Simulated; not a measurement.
The reference is CdSe in the zinc blende structure (space group F-43m, No. 216; a = 6.082 Å). Axes: x, y, z lie along the cube axes.

All numbers come from PBEsol, PAW, 420 eV (without spin-orbit coupling).

For the base:

The gap character is direct at Γ and the electron mass comes out as 0.049 mₑ (at Γ).

Now apply this change: biaxial strain −0.50 %, plane normal [001], relaxed out of plane (Cartesian); in-plane vectors clamped, the third vector and the atoms free.

Q: How does this affect the out-of-plane strain, gap character and electron mass?

A: The out-of-plane strain is +0.73 %; the gap character remains direct at Γ; the electron mass changes from 0.049 mₑ (at Γ) to 0.051 mₑ out of plane, 0.048 mₑ in plane (at Γ).

Masses are band curvatures over ±0.01 Å⁻¹ around the edge. No phonon test of stability was made. k-point labels follow each cell's own Brillouin zone.
